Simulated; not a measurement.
Consider BP in the zinc blende structure (space group F-43m, No. 216).

```
CELL_PARAMETERS angstrom
      0.00000     2.26828     2.26828
      2.26828     0.00000     2.26828
      2.26828     2.26828     0.00000
ATOMIC_POSITIONS crystal
  P  0.75000 0.75000 0.75000
  B  0.00000 0.00000 0.00000
```

Calculations: Kohn–Sham DFT with the r2SCAN functional, run with PAW and 500 eV plane waves, no spin-orbit coupling.

One change was made to it. Results:

The density goes up by 0.77 g/cm³, from 2.97 g/cm³ to 3.75 g/cm³; the width of the top valence band goes up by 1.47 eV, from 5.74 eV to 7.21 eV; the band gap falls by 0.41 eV (1.41 eV → 1.00 eV); the gap character changes from indirect, Γ → Γ–X (83 % along) to indirect, Γ → X.

Q: What was done to the base?
(A) P = 4.2 GPa
(B) P = 18 GPa
(C) P = −2 GPa
(D) P = 60 GPa

A: D, P = 60 GPa. For comparison, the band gap in the other runs: P = 4.2 GPa gives 1.38 eV; P = 18 GPa gives 1.28 eV; P = −2 GPa gives 1.43 eV.

Gaps are Kohn–Sham eigenvalue differences; semilocal functionals usually give less than the measured gap. Relaxations can't break the symmetry they start with, and stability was not tested. The cell may lie outside the range where this phase exists.
